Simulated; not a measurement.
The parent structure is Ta in the bcc (W type) structure (space group Im-3m, No. 229; a = 3.2541 Å; relaxed with 0.1 eV smearing). Axes: x, y, z lie along the cube axes.

Method: LDA, scalar-relativistic without spin-orbit coupling.

Strains are applied to the cell and any free atomic positions relax.

One change was made to it. Results:

The energy rises by 15 meV/atom; the shortest interatomic distance decreases by 0.028 Å (2.818 Å → 2.790 Å).

### Question
Name the change that was made.
(A) uniaxial strain ε_zz = −0.50 %
(B) uniaxial strain ε_zz = −3.00 %
(C) uniaxial strain ε_zz = +1.50 %

### Answer
B, uniaxial strain ε_zz = −3.00 %. For comparison, the energy relative to the base in the other runs: uniaxial strain ε_zz = +1.50 % gives +3.5 meV/atom; uniaxial strain ε_zz = −0.50 % gives +0.4 meV/atom.

Whether these cells are dynamically stable was not tested. The final runs are not spin-polarised.
